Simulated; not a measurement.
**LiCl, response to strain**

The reference is LiCl in the rock salt structure (space group Fm-3m, No. 225; a = 5.150 Å). Axes: x, y, z lie along the cube axes.

Strains are applied to the cell and any free atomic positions relax.

Level of theory: PBE (PAW, spin-orbit coupling left out).

Notes on the quantities. energy relative to the base: free energy F; pressure: mean of the normal stresses, compression positive.

```csv
case,band gap,energy relative to the base,volume per atom,pressure
base,6.26 eV,0 meV/atom,17.08 Å³,0.00 GPa
uniaxial strain ε_zz = −2.50 %,6.38 eV,+1.9 meV/atom,16.65 Å³,0.90 GPa
uniaxial strain ε_zz = −2.00 %,6.36 eV,+1.2 meV/atom,16.74 Å³,0.70 GPa
uniaxial strain ε_zz = −0.50 %,6.28 eV,+0.1 meV/atom,16.99 Å³,0.16 GPa
uniaxial strain ε_zz = +0.50 %,6.22 eV,+0.1 meV/atom,17.16 Å³,-0.15 GPa
uniaxial strain ε_zz = +1.00 %,6.19 eV,+0.3 meV/atom,17.25 Å³,-0.30 GPa
uniaxial strain ε_zz = +1.50 %,6.15 eV,+0.6 meV/atom,17.33 Å³,-0.44 GPa
uniaxial strain ε_zz = +2.00 %,6.12 eV,+1.0 meV/atom,17.42 Å³,-0.58 GPa
uniaxial strain ε_zz = +2.50 %,6.08 eV,+1.5 meV/atom,17.50 Å³,-0.71 GPa
uniaxial strain ε_zz = +3.00 %,6.05 eV,+2.2 meV/atom,17.59 Å³,-0.83 GPa
```

No phonon test of stability was made.
